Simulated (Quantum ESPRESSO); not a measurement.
**Quantum ESPRESSO run on ScCoGe (Pnma, 12 atoms in the cell): self-consistent single point**

Level of theory: PBEsol, PSlibrary ultrasoft (PBE) pseudopotentials (plane waves; Quantum ESPRESSO).

Input:

```fortran
&CONTROL
  calculation = 'scf',
  prefix = 'run',
  outdir = './out',
  pseudo_dir = './',
  tprnfor = .true.,
  tstress = .true.,
/
&SYSTEM
  ibrav = 0,
  nat = 12,
  ntyp = 3,
  ecutwfc = 55,
  ecutrho = 440,
  occupations = 'smearing',
  smearing = 'gauss',
  degauss = 0.0073499,
  input_dft = 'pbesol',
/
&ELECTRONS
  conv_thr = 1.0d-10,
/
ATOMIC_SPECIES
Sc    44.9559  Sc.pbe-spn-rrkjus_psl.1.0.0.UPF
Co    58.9332  Co.pbe-n-rrkjus_psl.1.0.0.UPF
Ge    72.6300  Ge.pbe-n-rrkjus_psl.1.0.0.UPF
ATOMIC_POSITIONS {crystal}
Sc    0.994830000    0.250000000    0.701560000
Sc    0.005170000    0.750000000    0.298440000
Sc    0.505170000    0.750000000    0.201560000
Sc    0.494830000    0.250000000    0.798440000
Co    0.150630000    0.250000000    0.060110000
Co    0.849370000    0.750000000    0.939890000
Co    0.349370000    0.750000000    0.560110000
Co    0.650630000    0.250000000    0.439890000
Ge    0.286440000    0.250000000    0.391300000
Ge    0.713560000    0.750000000    0.608700000
Ge    0.213560000    0.750000000    0.891300000
Ge    0.786440000    0.250000000    0.108700000
K_POINTS {automatic}
4 7 4  0 0 0
CELL_PARAMETERS {angstrom}
   6.481670000     0.000000000     0.000000000
   0.000000000     4.043920000     0.000000000
   0.000000000     0.000000000     6.951710000
```

Output (repeated stretches shortened):

```
     file Sc.pbe-spn-rrkjus_psl.1.0.0.UPF: wavefunction(s)  3S 3P renormalized
     file Co.pbe-n-rrkjus_psl.1.0.0.UPF: wavefunction(s)  3D renormalized

     Message from routine setup:
     using ibrav=0 with symmetry is DISCOURAGED, use correct ibrav instead
     G-vector sticks info
     --------------------
     sticks:   dense  smooth     PW     G-vecs:    dense   smooth      PW
     Sum        3279    1637    473               191569    67675   10333

     bravais-lattice index     =            0
     lattice parameter (alat)  =      12.2486  a.u.
     unit-cell volume          =    1229.6393 (a.u.)^3
     number of atoms/cell      =           12
     number of atomic types    =            3
     number of electrons       =        96.00
     number of Kohn-Sham states=           58
     kinetic-energy cutoff     =      55.0000  Ry
     charge density cutoff     =     440.0000  Ry
     scf convergence threshold =      1.0E-10
     mixing beta               =       0.7000
     number of iterations used =            8  plain     mixing
     Exchange-correlation= PBESOL
                           (   1   4  10   8   0   0   0)

     crystal axes: (cart. coord. in units of alat)
               a(1) = (   1.000000   0.000000   0.000000 )
               a(2) = (   0.000000   0.623901   0.000000 )
               a(3) = (   0.000000   0.000000   1.072518 )

     reciprocal axes: (cart. coord. in units 2 pi/alat)
               b(1) = (  1.000000  0.000000  0.000000 )
               b(2) = (  0.000000  1.602819  0.000000 )
               b(3) = (  0.000000  0.000000  0.932385 )

     ./Sc.pbe-spn-rrkjus_psl.1.0.0.UPF
     Pseudo is Ultrasoft + core correction, Zval = 11.0
     Using radial grid of 1173 points,  6 beta functions with:
     Q(r) pseudized with 0 coefficients

     ./Co.pbe-n-rrkjus_psl.1.0.0.UPF
     Pseudo is Ultrasoft + core correction, Zval =  9.0
     Using radial grid of 1193 points,  6 beta functions with:
     Q(r) pseudized with 0 coefficients

     ./Ge.pbe-n-rrkjus_psl.1.0.0.UPF
     Pseudo is Ultrasoft + core correction, Zval =  4.0
     Using radial grid of 1207 points,  4 beta functions with:
     Q(r) pseudized with 0 coefficients

     atomic species   valence    mass     pseudopotential
     Sc               11.00    44.95590     Sc( 1.00)
     Co                9.00    58.93320     Co( 1.00)
     Ge                4.00    72.63000     Ge( 1.00)

      8 Sym. Ops., with inversion, found ( 6 have fractional translation)

   Cartesian axes

     site n.     atom                  positions (alat units)
         1        Sc     tau(   1) = (   0.9948300   0.1559752   0.7524360  )
         2        Sc     tau(   2) = (   0.0051700   0.4679257   0.3200824  )
         3        Sc     tau(   3) = (   0.5051700   0.4679257   0.2161768  )
         4        Sc     tau(   4) = (   0.4948300   0.1559752   0.8563415  )
         5        Co     tau(   5) = (   0.1506300   0.1559752   0.0644691  )
         6        Co     tau(   6) = (   0.8493700   0.4679257   1.0080493  )
         7        Co     tau(   7) = (   0.3493700   0.4679257   0.6007283  )
         8        Co     tau(   8) = (   0.6506300   0.1559752   0.4717901  )
         9        Ge     tau(   9) = (   0.2864400   0.1559752   0.4196764  )
        10        Ge     tau(  10) = (   0.7135600   0.4679257   0.6528419  )
        11        Ge     tau(  11) = (   0.2135600   0.4679257   0.9559356  )
        12        Ge     tau(  12) = (   0.7864400   0.1559752   0.1165827  )

     number of k points=    36  Gaussian smearing, width (Ry)=  0.0073
                       cart. coord. in units 2pi/alat
        k(    1) = (   0.0000000   0.0000000   0.0000000), wk =   0.0178571
        k(    2) = (   0.0000000   0.0000000   0.2330962), wk =   0.0357143
        k(    3) = (   0.0000000   0.0000000  -0.4661925), wk =   0.0178571
   [... 33 lines left out ...]

     Dense  grid:   191569 G-vectors     FFT dimensions: (  90,  54,  90)

     Smooth grid:    67675 G-vectors     FFT dimensions: (  60,  40,  64)

     Initial potential from superposition of free atoms

     starting charge      95.9859, renormalised to      96.0000

     Self-consistent Calculation

     iteration #  1     ecut=    55.00 Ry     beta= 0.70
     Davidson diagonalization with overlap
     ethr =  1.00E-02,  avg # of iterations =  2.0

     total energy              =    -738.01321527 Ry
     estimated scf accuracy    <       4.44054065 Ry

     iteration #  2     ecut=    55.00 Ry     beta= 0.70
     Davidson diagonalization with overlap
     c_bands:  1 eigenvalues not converged
     c_bands:  1 eigenvalues not converged
     c_bands:  1 eigenvalues not converged
     ethr =  4.63E-03,  avg # of iterations = 16.3

     total energy              =    -731.06313645 Ry
     estimated scf accuracy    <     220.45476284 Ry

     iteration #  3     ecut=    55.00 Ry     beta= 0.70
     Davidson diagonalization with overlap
     ethr =  4.63E-03,  avg # of iterations = 13.7

     total energy              =    -740.93960788 Ry
     estimated scf accuracy    <       6.62320915 Ry

   [... 19 blocks of this kind left out ...]

     iteration # 23     ecut=    55.00 Ry     beta= 0.70
     Davidson diagonalization with overlap
     ethr =  5.70E-13,  avg # of iterations =  6.3

     total energy              =    -741.62048195 Ry
     estimated scf accuracy    <          2.5E-10 Ry

     iteration # 24     ecut=    55.00 Ry     beta= 0.70
     Davidson diagonalization with overlap
     ethr =  2.65E-13,  avg # of iterations =  2.0

     End of self-consistent calculation

          k = 0.0000 0.0000 0.0000 (  8417 PWs)   bands (ev):

   -37.4627 -37.4518 -37.4441 -37.4335 -16.2880 -16.2651 -16.1995 -16.1810
   -16.1624 -16.1354 -16.1255 -16.1056 -16.1030 -16.0996 -16.0731 -16.0645
     0.7357   2.5991   2.7839   2.8970   6.6022   6.6809   7.5750   7.9857
     8.0169   8.3792   8.6749   8.7226   8.7516   9.0785   9.2369   9.4663
     9.6610   9.7019   9.8457  10.0002  10.1623  10.2059  10.2849  10.3453
    10.4815  10.6047  10.6931  10.7350  10.9818  11.3002  11.3345  11.6028
    11.7558  12.2087  12.5262  12.8801  13.0931  13.5204  13.5329  13.7024
    13.9455  13.9538

          k = 0.0000 0.0000 0.2331 (  8439 PWs)   bands (ev):

   -37.4616 -37.4545 -37.4415 -37.4346 -16.2847 -16.2686 -16.1941 -16.1802
   -16.1599 -16.1430 -16.1180 -16.1083 -16.1052 -16.1020 -16.0729 -16.0663
     0.9076   2.0512   2.9441   3.0336   6.4702   7.3732   7.5036   7.6557
     8.1116   8.4086   8.6132   8.6279   8.7898   9.0725   9.1583   9.5084
     9.6378   9.6763   9.8116  10.0365  10.1342  10.1688  10.3824  10.4474
    10.6201  10.6982  10.7229  10.7349  11.0331  11.0479  11.2666  11.6429
    11.8558  12.2370  12.3445  12.5464  12.7132  13.2805  13.4599  13.7947
    13.9377  14.1394

   [... 34 blocks of this kind left out ...]

     the Fermi energy is    11.5962 ev

!    total energy              =    -741.62048195 Ry
     estimated scf accuracy    <          1.7E-11 Ry
     smearing contrib. (-TS)   =      -0.00233725 Ry
     internal energy E=F+TS    =    -741.61814469 Ry

     The total energy is F=E-TS. E is the sum of the following terms:
     one-electron contribution =    -164.82836290 Ry
     hartree contribution      =     153.68514336 Ry
     xc contribution           =    -225.44256233 Ry
     ewald contribution        =    -505.03236283 Ry

     convergence has been achieved in  24 iterations

     Forces acting on atoms (cartesian axes, Ry/au):

     atom    1 type  1   force =    -0.00064660   -0.00000000   -0.00176311
     atom    2 type  1   force =     0.00064660   -0.00000000    0.00176311
     atom    3 type  1   force =     0.00064660   -0.00000000   -0.00176311
     atom    4 type  1   force =    -0.00064660    0.00000000    0.00176311
     atom    5 type  2   force =     0.00284985    0.00000000    0.00157785
     atom    6 type  2   force =    -0.00284985   -0.00000000   -0.00157785
     atom    7 type  2   force =    -0.00284985    0.00000000    0.00157785
     atom    8 type  2   force =     0.00284985    0.00000000   -0.00157785
     atom    9 type  3   force =    -0.00371476    0.00000000   -0.00302006
     atom   10 type  3   force =     0.00371476    0.00000000    0.00302006
     atom   11 type  3   force =     0.00371476    0.00000000   -0.00302006
     atom   12 type  3   force =    -0.00371476    0.00000000    0.00302006

     Total force =     0.012175     Total SCF correction =     0.000002

          total   stress  (Ry/bohr**3)                   (kbar)     P=      -22.00
  -0.00016467   0.00000000   0.00000000          -24.22        0.00        0.00
   0.00000000  -0.00012378   0.00000000            0.00      -18.21        0.00
   0.00000000   0.00000000  -0.00016018            0.00        0.00      -23.56

   JOB DONE.
```

The run converged in 24 iterations.

The starting cell comes from a database of computed structures (which also holds hypothetical and non-ambient phases and stackings), without a prior relaxation at this level. Spin polarisation is off.

Cost on one core of a shared machine: roughly 10 min.
